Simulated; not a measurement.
Start of a relaxation of MnP-type NiSi (1 0 0) on wurtzite ZnO (0 0 1) (film strained to the substrate, faces as cut), prepared with a machine-learned potential:

```
CELL_PARAMETERS angstrom
      5.68024     0.00000     0.11383
      0.00000     3.27949     0.00582
      1.01230     0.59394    25.45525
ATOMIC_POSITIONS crystal
  Zn 0.41799 0.00960 0.05463
  Zn 0.92444 0.51058 0.05577
  Zn 0.71287 0.98578 0.15980
  Zn 0.21433 0.48548 0.16055
  O  0.38580 0.99031 0.13553
  O  0.88859 0.49042 0.13640
  O  0.76126 0.01435 0.03674
  O  0.26051 0.51406 0.03177
  Zn 0.34708 0.96195 0.26480
  Zn 0.84661 0.46258 0.26428
  Zn 0.64880 0.94123 0.36831
  Zn 0.14753 0.43919 0.36881
  O  0.32125 0.94424 0.34396
  O  0.82211 0.44610 0.34341
  O  0.68674 0.96753 0.23934
  O  0.18750 0.46689 0.23977
  Zn 0.29108 0.92089 0.47260
  Zn 0.78749 0.42540 0.47359
  Zn 0.61270 0.91957 0.58708
  Zn 0.10539 0.40108 0.57900
  O  0.28763 0.90921 0.55049
  O  0.77723 0.42611 0.55211
  O  0.63069 0.93050 0.44708
  O  0.12848 0.42583 0.44768
  Ni 0.41459 0.56944 0.75312
  Ni 0.30733 0.58953 0.65530
  Ni 0.93755 0.07614 0.66014
  Ni 0.77960 0.06623 0.75932
  Si 0.01993 0.57070 0.71888
  Si 0.54225 0.08434 0.68759
  Ni 0.35920 0.53403 0.95175
  Ni 0.25595 0.55172 0.85267
  Ni 0.88848 0.05125 0.85840
  Ni 0.72280 0.03091 0.95800
  Si 0.97073 0.53900 0.92205
  Si 0.66014 0.55819 0.82154
  Si 0.47842 0.04480 0.89214
  Si 0.16898 0.06240 0.79036
```

The numbers are results of PBE (plane waves to 420 eV, PAW), not measurements. Spin–orbit coupling is left out; the runs are not spin-polarised. Its k-point mesh 6×9×1, Fermi–Dirac width 0.05 eV.

Held fixed: cell quantities a, b, gamma; free forces relaxed under 0.04 eV/Å.

**Question.** What does it relax into, and how much energy is released?

**Answer.** The energy falls by 0.679 eV, and the end has space group P1.

```
CELL_PARAMETERS angstrom
      5.67913     0.00019     0.16005
      0.00094     3.27933    -0.03301
      1.21643     0.29255    25.59579
ATOMIC_POSITIONS crystal
  Zn 0.41893 0.99415 0.05731
  Zn 0.92563 0.49414 0.05682
  Zn 0.71997 0.99489 0.16062
  Zn 0.21936 0.49489 0.16143
  O  0.39410 0.99512 0.13509
  O  0.89641 0.49512 0.13498
  O  0.76233 0.99434 0.03402
  O  0.26610 0.49443 0.03071
  Zn 0.35091 0.99549 0.26498
  Zn 0.84971 0.49548 0.26460
  Zn 0.64857 0.99615 0.36878
  Zn 0.14657 0.49604 0.36829
  O  0.32365 0.99624 0.34301
  O  0.82247 0.49636 0.34259
  O  0.69234 0.99571 0.23866
  O  0.19255 0.49569 0.23925
  Zn 0.27891 0.99607 0.47104
  Zn 0.77774 0.49639 0.47353
  Zn 0.57097 0.99607 0.58020
  Zn 0.07792 0.49572 0.57864
  O  0.25334 0.99593 0.54856
  O  0.75019 0.49621 0.55232
  O  0.62253 0.99658 0.44692
  O  0.11827 0.49634 0.44633
  Ni 0.41825 0.49488 0.75411
  Ni 0.34082 0.49559 0.65534
  Ni 0.95977 0.99575 0.65979
  Ni 0.79343 0.99488 0.75824
  Si 0.03994 0.49523 0.71651
  Si 0.56410 0.99530 0.68656
  Ni 0.32927 0.49365 0.95559
  Ni 0.26428 0.49419 0.85637
  Ni 0.88247 0.99415 0.85943
  Ni 0.74431 0.99361 0.95962
  Si 0.96920 0.49382 0.92296
  Si 0.66157 0.49442 0.82099
  Si 0.47977 0.99394 0.89858
  Si 0.17334 0.99458 0.79200
```
